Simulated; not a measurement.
Starting geometry of a relaxation of a model of amorphous Si32O32, as a machine-learned potential (CHGNet) left it. It is a model cell: composition and starting density were chosen by hand, and all elements were melted together. Formal charges leave 64 electrons over.

```
CELL_PARAMETERS angstrom
     10.26299     0.00000     0.00000
      0.00000    10.26299     0.00000
      0.00000     0.00000    10.26299
ATOMIC_POSITIONS crystal
  Si 0.57761 0.24095 0.01218
  Si 0.50145 0.87190 0.58438
  Si 0.96048 0.97257 0.34124
  Si 0.58656 0.60185 0.45156
  Si 0.18310 0.41887 0.11634
  Si 0.09112 0.13626 0.06727
  Si 0.53357 0.91045 0.90309
  Si 0.48661 0.23632 0.65904
  Si 0.65114 0.72066 0.94760
  Si 0.97386 0.52711 0.29727
  Si 0.04796 0.84029 0.58529
  Si 0.70683 0.39547 0.31306
  Si 0.85116 0.60774 0.75399
  Si 0.20598 0.12231 0.86228
  Si 0.89501 0.12129 0.57833
  Si 0.43629 0.13310 0.86405
  Si 0.16426 0.98620 0.23462
  Si 0.86026 0.32035 0.77714
  Si 0.63136 0.18676 0.23020
  Si 0.39722 0.08318 0.41275
  Si 0.35286 0.77092 0.80923
  Si 0.33307 0.62262 0.28233
  Si 0.09102 0.04722 0.67273
  Si 0.16455 0.34191 0.83571
  Si 0.55957 0.46228 0.06948
  Si 0.34149 0.50378 0.66002
  Si 0.88096 0.77498 0.15143
  Si 0.94158 0.92465 0.78663
  Si 0.04800 0.76746 0.90021
  Si 0.21158 0.60356 0.47815
  Si 0.72857 0.00273 0.80866
  Si 0.79418 0.17789 0.94075
  O  0.20679 0.43547 0.96030
  O  0.15622 0.26552 0.14521
  O  0.05100 0.49575 0.16129
  O  0.90333 0.10633 0.41674
  O  0.00743 0.35362 0.82338
  O  0.36486 0.85214 0.66989
  O  0.74928 0.74434 0.07013
  O  0.37698 0.61711 0.76610
  O  0.86657 0.41634 0.33281
  O  0.30590 0.48233 0.19739
  O  0.73489 0.69817 0.81339
  O  0.07604 0.53501 0.41955
  O  0.93265 0.15986 0.03748
  O  0.25439 0.06894 0.34483
  O  0.56810 0.73177 0.54898
  O  0.46100 0.39836 0.64193
  O  0.49444 0.15266 0.30843
  O  0.67339 0.48514 0.18047
  O  0.86255 0.91618 0.22488
  O  0.86210 0.26987 0.62098
  O  0.38847 0.16793 0.54741
  O  0.01065 0.77387 0.05665
  O  0.98417 0.62868 0.84452
  O  0.57143 0.58351 0.96710
  O  0.16657 0.73900 0.55447
  O  0.78844 0.46196 0.77615
  O  0.21787 0.41383 0.70599
  O  0.20732 0.77612 0.87829
  O  0.90007 0.66487 0.26510
  O  0.96001 0.85459 0.45435
  O  0.48769 0.63037 0.32641
  O  0.45381 0.93701 0.44703
```

All values below come from PBE, scalar-relativistic without spin-orbit coupling (plane waves to 420 eV, PAW). Sampling: the zone centre alone; Fermi-Dirac width 0.02 eV; no spin polarisation. The cell may change its shape at fixed volume.

Bonds are counted up to Si-Si 2.60 Å, Si-O 2.00 Å, O-O 1.58 Å. Two cations that share two anions don't count as bonded, nor two that share one unless they lie closer than Si-Si 2.38 Å.

**Question.** What does the relaxation do?

**Answer.** The energy falls by 117 meV/atom in 56 steps, and the largest force component goes from 1.53 to 0.022 eV/Å. The run converged. Stress components of up to 0.4 GPa stay. Mean coordination at one set of cut-offs (Si counts both Si and O neighbours): Si 3.62 to 3.59, O 2.00 to 2.03. A later run seeded with moments lost them.

**Question.** How do the atoms move (Å, apart from the cell's own change and a common shift)?

**Answer.** 
| atom | dx | dy | dz |
|---|---|---|---|
| O48 | -0.11 | 1.31 | -1.05 |
| O50 | -1.09 | -1.07 | 0.29 |
| Si23 | -0.63 | 0.35 | 1.14 |
| Si8 | 0.76 | 0.66 | -0.83 |
| Si11 | -0.97 | -0.81 | 0.20 |
| Si31 | -0.30 | -0.54 | -0.84 |
| O37 | 0.51 | 0.13 | -0.90 |
| O59 | 0.97 | -0.17 | 0.19 |
| O42 | -0.47 | 0.73 | -0.15 |
| O53 | 0.78 | 0.16 | -0.29 |
| Si12 | -0.60 | 0.29 | 0.49 |
| Si32 | 0.81 | 0.07 | -0.07 |
| Si22 | -0.55 | 0.50 | 0.05 |
| O64 | 0.71 | 0.21 | -0.09 |
| Si1 | 0.63 | -0.30 | -0.26 |
| O56 | 0.17 | -0.13 | 0.70 |
| O62 | -0.63 | -0.27 | 0.15 |
| O57 | -0.64 | -0.23 | 0.14 |
| O41 | -0.60 | 0.34 | -0.05 |
| O63 | -0.45 | 0.46 | -0.11 |
| Si16 | 0.44 | -0.47 | 0.10 |
| O46 | 0.22 | -0.26 | 0.55 |
| Si6 | 0.38 | 0.25 | 0.46 |
| O36 | -0.18 | -0.41 | 0.45 |
| O45 | 0.34 | 0.34 | 0.40 |
| Si25 | -0.35 | -0.39 | -0.30 |
| O34 | 0.43 | 0.30 | 0.24 |
| O35 | -0.38 | -0.38 | 0.03 |
| Si17 | 0.05 | -0.02 | 0.53 |
| O58 | 0.31 | 0.04 | -0.42 |
| Si2 | 0.47 | -0.11 | -0.21 |
| O47 | 0.35 | -0.04 | -0.38 |
| Si15 | -0.29 | -0.14 | 0.41 |
| Si4 | -0.45 | 0.08 | -0.24 |
| O38 | 0.26 | -0.11 | -0.42 |
| O49 | -0.07 | -0.17 | -0.46 |
| Si30 | -0.48 | -0.02 | 0.11 |
| Si3 | -0.12 | -0.25 | 0.39 |
| Si14 | 0.25 | 0.22 | 0.32 |
| O44 | -0.32 | -0.30 | 0.09 |
| Si19 | -0.12 | 0.42 | -0.11 |
| Si18 | 0.35 | 0.16 | -0.21 |
| O43 | -0.12 | -0.37 | 0.19 |
| Si28 | -0.20 | -0.37 | -0.05 |
| Si20 | 0.40 | -0.06 | -0.07 |
| Si26 | -0.16 | 0.30 | -0.17 |
| O52 | -0.32 | -0.14 | 0.05 |
| Si21 | 0.05 | 0.13 | -0.31 |
| O60 | 0.01 | 0.22 | -0.25 |
| Si9 | 0.03 | -0.20 | 0.26 |
| Si24 | 0.30 | 0.06 | -0.08 |
| Si7 | 0.02 | -0.31 | -0.05 |
| O54 | 0.29 | 0.06 | 0.07 |
| Si10 | -0.26 | -0.07 | -0.02 |
| O33 | -0.26 | 0.05 | -0.03 |
| O61 | 0.26 | 0.01 | 0.03 |
| Si27 | 0.24 | 0.01 | 0.09 |
| Si5 | -0.16 | 0.18 | 0.01 |
| O51 | 0.21 | -0.08 | 0.09 |
| O40 | -0.12 | 0.17 | -0.09 |
| O39 | 0.19 | 0.04 | 0.07 |
| O55 | 0.08 | -0.07 | 0.15 |
| Si13 | 0.06 | 0.06 | 0.04 |
| Si29 | 0.03 | -0.05 | 0.02 |
